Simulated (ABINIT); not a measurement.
Worked example: self-consistent single point of BaTiO3 (P4mm, 5 atoms in the cell) in ABINIT.

Method of the run: PBEsol, PAW (JTH v2.0 PBE PAW, files made for PBE) (plane waves; ABINIT).

```
CELL_PARAMETERS angstrom
      3.89621     0.00000     0.00000
      0.00000     3.89621     0.00000
      0.00000     0.00000     4.00584
ATOMIC_POSITIONS crystal
  Ba 0.50000 0.50000 0.58254
  Ti 0.00000 0.00000 0.10004
  O  0.00000 0.50000 0.06422
  O  0.50000 0.00000 0.06422
  O  0.00000 0.00000 0.54897
```

Reference input (self-consistent single point, DFT, PBEsol, plane waves, PAW (JTH v2.0 PBE PAW, files made for PBE)): pseudos = [Ba.GGA_PBE-JTH.xml, Ti.GGA_PBE-JTH.xml, O.GGA_PBE-JTH.xml]; ecut = 30 Ha; pawecutdg = 60 Ha; pawxcdev = 0; ixc = -116133; occopt = 1; ngkpt = 5 5 4; nshiftk = 1; shiftk = 0 0 0; potentials = JTH v2.0 PBE PAW; nband = 22; kptopt = 1. This run's input differs from it in these lines:

```diff
@@ -26,5 +26,5 @@
 kptopt 1
-ngkpt 5 5 4
+ngkpt 4 4 4
 nshiftk 1
-shiftk 0 0 0
+shiftk 0.5 0.5 0.5
 nstep 60
```

Output, abridged:

```
--- !BeginCycle
solver: {iscf: 17, nstep: 60, nline: 4, wfoptalg: 10, }
tolerances: {tolvrs: 1.00E-12, }
...

     iter   Etot(hartree)      deltaE(h)  residm     nres2
 ETOT  1  -126.66913958748    -1.267E+02 6.618E+00 3.466E+01
 ETOT  2  -133.80571735077    -7.137E+00 3.158E-01 3.373E+02
 ETOT  3  -133.40271953070     4.030E-01 4.850E-02 1.488E+02
 ETOT  4  -133.20254519935     2.002E-01 1.405E-01 6.329E+01
 ETOT  5  -133.07710758795     1.254E-01 1.427E-01 8.092E+00
   [... 15 lines left out ...]
 ETOT 21  -133.06832235820    -2.473E-12 1.596E-05 1.345E-11
 ETOT 22  -133.06832235820     1.194E-12 3.516E-05 7.366E-12
 ETOT 23  -133.06832235820     1.194E-12 1.263E-05 1.056E-12
 ETOT 24  -133.06832235820    -1.734E-12 4.335E-05 1.049E-13
 At SCF step   24       nres2   =  1.05E-13 < tolvrs=  1.00E-12 =>converged.

 Cartesian components of stress tensor (hartree/bohr^3)
  sigma(1 1)= -3.31636604E-04  sigma(3 2)=  0.00000000E+00
  sigma(2 2)= -3.31636604E-04  sigma(3 1)=  0.00000000E+00
  sigma(3 3)= -3.30526510E-04  sigma(2 1)=  0.00000000E+00

 ----iterations are completed or convergence reached----

 reduced coordinates (array xred) for    5 atoms
       0.500000000000      0.500000000000      0.582540000000
       0.000000000000      0.000000000000      0.100040000000
       0.000000000000      0.500000000000      0.064220000000
       0.500000000000      0.000000000000      0.064220000000
       0.000000000000      0.000000000000      0.548970000000
 cartesian forces (eV/Angstrom) at end:
    1     -0.00000000000000    -0.00000000000000    -0.02568088459969
   [... lines left out ...]
 Fermi (or HOMO) energy (eV) =   4.32265   Average Vxc (eV)= -11.86135
   [... lines left out ...]
local_psp           : -8.85325860963399E+01
total_energy        : -1.33068322382110E+02
total_energy_eV     : -3.62097319994581E+03
...

-Cartesian components of stress tensor (GPa)         [Pressure=  9.7462E+00 GPa]
- sigma(1 1)= -9.75708411E+00  sigma(3 2)=  0.00000000E+00
- sigma(2 2)= -9.75708411E+00  sigma(3 1)=  0.00000000E+00
- sigma(3 3)= -9.72442403E+00  sigma(2 1)=  0.00000000E+00

 Calculation completed.
```

The run converged in 24 iterations. Against the reference run the free energy drops by 1.5 meV/atom, the pressure moves little (9.76 to 9.75 GPa), the largest force goes from 0.731 to 0.753 eV/Å and the gap on the mesh goes from 2.086 to 2.741 eV.

The starting cell comes from a database of computed structures (which also holds hypothetical and non-ambient phases and stackings), without a prior relaxation at this level. Its lattice was rescaled by a random factor within 2.5 % of one. The potentials were made for another functional than the one used. Another mesh or the band path of this cell gives a smaller gap, so this value is not converged in the mesh.

Cost on one core of a shared machine: roughly 90 s.
